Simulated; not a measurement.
Base system: MnCuO2 (space group C2/m, No. 12; ferromagnetic; a cell from a computed database, its experimental status unchecked).

MnCuO₂ has the monoclinic space group C2/m (No. 12), Pearson symbol mS8. Conventional cell: a = 5.621 Å, b = 2.938 Å, c = 5.825 Å, α = 90.00°, β = 103.97°, γ = 90.00°. Mn on 2a sees 4 O at 1.962 Å and 2 O at 2.252 Å (octahedral). Cu on 2d is coordinated by 2 O at 1.807 Å (linear). O on 4i is coordinated by 1 Cu at 1.807 Å and 2 Mn at 1.962 Å and 1 Mn at 2.252 Å (tetrahedral). (Neighbours: up to the widest gap in distance over summed covalent radii, below 1.35, at either atom; cation-cation and far metal-metal contacts left out.)
(The calculation used a cell of 4 atoms; values per cell refer to that cell.)

Level of theory: PBEsol+U (U_eff on d states: Mn 3.90 eV), spin-orbit coupling left out.

For the base:

The band gap is zero. The gap character comes out as absent.

Perturbation: the non-magnetic state is imposed and the cell is relaxed again.

**Question.** What does the calculation give for the band gap after the change?

**Answer.** The band gap goes from zero to 0.16 eV.

**Question.** What does the calculation give for the gap character after the change?

**Answer.** The gap character (in this cell's own zone, which can be folded) changes from absent to indirect, D₂–A (5 % along) → Γ.

Other magnetic orders, which the real material may have, were not ruled out. Stability against distortions was not tested. Spin-polarised in the final run: base; the other runs are not. The U values are a database's picks, fitted on other projectors than the ortho-atomic ones used here. Gaps under 0.05 eV, about the width of the smearing, are given as zero. The zero or small gap of MnCuO2 can change with the level of theory.
